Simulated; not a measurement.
A computed series for GaSb: thickness series

The reference is GaSb in the zinc blende structure (space group F-43m, No. 216; a = 6.111 Å). Axes: x, y, z lie along the cube axes.

Free-standing slabs (2 atom(s) a layer) normal to [110] with 15 Å of vacuum; in-plane cell held at bulk.

The values are results of plane-wave PAW DFT at the PBEsol level (unnamed code 420 eV), no spin-orbit coupling, not measurements.

Problem. Only one of these has no band gap. Which?
(A) 6 layers
(B) 1 layer
(C) 5 layers

Solution. B, 1 layer. Computed: 1 layer: zero; 5 layers: 0.43 eV; 6 layers: 0.43 eV. The single layer is not a connected sheet but a row of separate flat zigzag chains, in which each atom has only two neighbours. Its atoms were relaxed with the starting symmetry kept, so a buckled or distorted form, which might have a gap, was not tried.

With Sb present, leaving out spin-orbit coupling can change the band edges. No phonon test of stability was made. The final runs are not spin-polarised. The zero or small gap of GaSb can change with the level of theory.
